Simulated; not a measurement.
Structure of amorphous Ti$_{2}$Si$_{24}$O$_{52}$ (periodic cell): The frame is taken from the quench, at a set temperature of 300 K (mean kinetic temperature of the stretch 321 K), run with the CHGNet potential and a short-range wall. O atoms were pushed apart under 1.9 Å during the dynamics, to hinder bonds among them. The volume is set by the preparation, not predicted. It is a model cell: composition and starting density were chosen by hand, and all elements were melted together. The stretch lasted under a few ps.

```xyz
78
Lattice="10.3803 0.0000 0.0000 0.0000 10.3803 0.0000 0.0000 0.0000 10.3803" Properties=species:S:1:pos:R:3 pbc="T T T"
Ti     3.7823     5.7595     7.9818
Ti     1.7833     9.2455     3.5044
Si     6.0600     3.2927     8.1221
Si     9.2448    10.0870     2.4842
Si     8.9782     7.9817     6.1300
Si     0.8094     9.9419    10.2925
Si     4.8511     3.9885     3.0721
Si     1.7736     3.7801     3.5456
Si     4.9377     7.7102    10.3010
Si     2.2897     1.5143     1.3953
Si     9.0405     3.3517     8.9928
Si     2.7214     1.1654     6.4781
Si     2.1249     7.3741     0.9513
Si     7.9861     2.2709     1.3788
Si     0.8735     5.6002     9.4277
Si     7.5717     5.0927     2.8186
Si     7.8137     7.6994     1.1923
Si     0.2832     2.8132     6.3559
Si     5.5253     1.8495     5.3139
Si     6.2197     9.2379     5.6872
Si     9.5840     8.0490     8.8678
Si     3.7173     7.6516     5.8327
Si     0.0379     0.2303     5.3679
Si     4.3729     9.4614     8.0436
Si     5.2012     2.2841     0.5517
Si     9.9408     5.2670     4.8210
O      5.1386     8.1264     5.1868
O      6.1977     7.8445     0.9010
O      1.4240     1.0261     0.1019
O      1.8727     8.7186    10.3743
O      8.7702     7.7777    10.2290
O      9.8450     9.3744     6.1862
O      8.4456     5.0247     4.2212
O      8.7667     2.3777    10.3033
O      3.8105     1.4056     0.8314
O      6.0743     0.3564     4.9971
O      6.5800     1.5206     1.1054
O      2.7237     8.2202     4.6948
O      8.1636     8.8934     2.3117
O      5.9290     5.1804     3.2426
O     10.0976     4.3115     6.0823
O      4.5705     9.2162     9.6379
O      3.5408     8.2161     7.3629
O      3.6970     7.2301     0.8833
O      9.9785     4.6053     9.4873
O      1.6895     2.2664     7.0481
O      4.9437     4.4359     7.7900
O      1.3202     6.0158     0.5735
O      0.7145     5.0795     3.6632
O      5.5317     2.7939     3.9993
O      7.7706     3.6922     2.0280
O      3.5581     6.0533     6.2288
O      8.8139     1.3410     2.4745
O      0.4211     7.0066     8.6248
O      5.3928     2.4328     9.3622
O      3.5307     0.4226     7.6919
O      7.5966     8.4145     5.3181
O      9.8068     2.5486     7.8351
O      2.2263     0.3493     2.5249
O      8.4988     7.7414     7.6831
O      1.6063     7.8930     2.3346
O     10.2562     9.7178     1.2927
O      8.1262     6.2832     1.9370
O      2.3195     5.0754     8.8270
O      9.7241     1.5811     5.5511
O      3.3320     4.3208     3.5553
O      7.4720     3.8562     8.5667
O      9.8171     6.8678     5.3229
O      6.2146     2.3732     6.6636
O     10.2807     9.5376     8.9620
O      5.0675     6.6951     9.0270
O      3.9006     1.6963     5.5382
O     10.1934     9.7921     3.8511
O      1.6953     0.2160     5.5300
O      1.3305     2.8852     4.7842
O      4.8903     3.5781     1.4954
O      1.8251     2.8689     2.1623
O      5.8654     9.5872     7.2863
```

Calculation: PBE, scalar-relativistic without spin-orbit coupling (plane waves to 420 eV, PAW). Sampling: the zone centre alone; Fermi-Dirac width 0.02 eV; no spin polarisation.

What static pressure (without the ions' kinetic part) does the frame have on this sampling and cutoff?

0.54 GPa

Give the DFT forces beside those of the CHGNet potential, and the mean absolute difference of the components.


```
atom     Fx     Fy     Fz  Fx CHGNet  Fy CHGNet  Fz CHGNet
----  -----  -----  -----  ---------  ---------  ---------
Ti1    1.58  -0.30   1.12       1.13      -0.21       0.99
Ti2    0.29  -0.19  -0.54       0.42       0.04      -0.24
Si3   -1.29  -1.22  -1.96      -1.45      -1.16      -1.89
Si4   -0.04   1.02  -1.28       0.10       0.97      -0.87
Si5   -1.03   1.27  -0.71      -0.98       1.27      -0.61
Si6   -1.49  -1.62   0.75      -1.34      -1.64       0.72
Si7    0.14  -0.73   0.75       0.10      -0.75       0.74
Si8    0.11  -0.11   0.67       0.19      -0.08       0.54
Si9   -0.92   0.42  -1.00      -1.06       0.36      -0.87
Si10   1.18   0.36   0.06       1.17       0.27       0.16
Si11  -0.55  -0.55  -0.02      -0.69      -0.45       0.12
Si12  -0.12   0.79  -0.22       0.14       0.49      -0.31
Si13  -0.53   0.89  -2.12      -0.52       0.76      -2.04
Si14   0.94  -1.07  -0.86       0.96      -0.99      -0.90
Si15   0.13   0.57  -0.38       0.31       0.60      -0.35
Si16  -1.22  -1.30   2.43      -1.21      -1.32       2.41
Si17   0.08   0.67   0.04       0.03       0.63       0.07
Si18   0.12  -1.19  -0.81      -0.01      -1.02      -0.46
Si19  -1.64  -0.05  -0.09      -1.47      -0.08      -0.21
Si20   0.10   0.43   0.56       0.21       0.35       0.24
Si21  -0.12   0.08   0.15      -0.13       0.13      -0.06
Si22   0.30  -0.85  -0.93       0.21      -0.74      -0.77
Si23   0.90  -2.57  -0.09       0.90      -2.68      -0.35
Si24   1.35   0.66  -0.05       1.14       0.58      -0.05
Si25  -1.07  -1.54   1.80      -1.09      -1.61       1.68
Si26  -0.78   1.41  -1.06      -0.84       1.50      -0.90
O27   -0.24  -0.04   0.24      -0.18      -0.05       0.29
O28    1.56  -0.12   0.08       1.70      -0.09       0.08
O29   -0.41   0.76  -0.67      -0.44       0.81      -0.66
O30    0.13  -0.40  -0.19       0.12      -0.28      -0.23
O31   -1.18  -0.26   1.62      -1.19      -0.29       1.59
O32   -0.08  -0.86   1.22       0.01      -0.71       1.22
O33   -0.67  -0.21  -1.04      -0.62      -0.27      -1.11
O34    0.13   0.18   0.48       0.17       0.25       0.34
O35    1.06   0.62  -0.25       1.18       0.75      -0.28
O36    0.92  -1.34  -0.61       0.81      -1.25      -0.52
O37   -1.34   0.21  -0.19      -1.35       0.16      -0.14
O38   -0.95   0.42  -0.12      -1.01       0.29      -0.06
O39   -0.74  -0.11  -0.19      -0.82      -0.14      -0.27
O40    1.70   1.14  -0.52       1.71       1.13      -0.50
O41    0.06   0.63   1.03       0.03       0.45       0.86
O42    0.36  -0.54  -0.02       0.38      -0.55      -0.06
O43   -0.47   0.16   0.15      -0.32       0.35       0.16
O44    1.61  -0.52   0.09       1.75      -0.53       0.03
O45    0.06   0.17  -0.04       0.08       0.16      -0.09
O46    0.57  -0.17   1.07       0.57      -0.22       1.00
O47    0.41  -0.87  -0.09       0.57      -0.91      -0.03
O48   -0.34   0.36   0.05      -0.39       0.24      -0.01
O49    0.29   0.00  -0.27       0.28      -0.05      -0.33
O50    0.30  -0.04  -0.25       0.25       0.00      -0.26
O51    0.15   1.07   0.17       0.18       1.05       0.23
O52   -0.31   1.06  -1.75      -0.23       0.91      -1.61
O53    0.31  -2.08  -0.12       0.27      -2.00      -0.14
O54    0.62  -1.54   0.44       0.55      -1.54       0.44
O55    0.24   0.41  -1.25       0.22       0.48      -1.19
O56   -0.84  -0.27   0.36      -0.82      -0.25       0.32
O57    0.17   0.49   0.54       0.10       0.47       0.65
O58   -0.46   0.52   0.13      -0.39       0.45       0.04
O59    0.03  -1.91   1.62      -0.16      -1.63       1.36
O60    0.65   0.14  -0.48       0.59       0.05      -0.47
O61   -0.59   0.85   3.04      -0.68       0.66       2.84
O62    0.56   0.73  -1.07       0.61       0.76      -1.14
O63   -0.01   1.24  -1.03       0.03       1.28      -1.05
O64   -1.00   0.26  -0.34      -1.06       0.07      -0.31
O65   -0.63   2.24   0.50      -0.60       2.30       0.32
O66    0.43   0.49   0.03       0.27       0.43       0.04
O67    2.17   0.36   0.32       2.20       0.28       0.23
O68    0.49  -0.66   0.17       0.50      -0.79       0.24
O69    0.37   1.38   2.24       0.39       1.43       2.24
O70   -0.04   0.79   0.56      -0.15       0.74       0.53
O71   -0.52   0.19   0.63      -0.21       0.27       0.63
O72    0.02   0.01  -0.23      -0.17       0.06      -0.11
O73    0.59   1.03  -0.28       0.46       1.06      -0.39
O74   -0.37  -0.83  -0.51      -0.26      -0.66      -0.33
O75   -0.24  -0.16   0.10      -0.27      -0.27       0.14
O76    0.19   0.37  -0.60       0.18       0.34      -0.53
O77   -0.65   0.04  -0.96      -0.70       0.26      -0.82
O78   -0.47  -0.69  -0.04      -0.41      -0.72       0.05
```
(forces in eV/Å)
Mean absolute difference 0.084 eV/Å against an r.m.s. DFT component of 0.86 eV/Å.
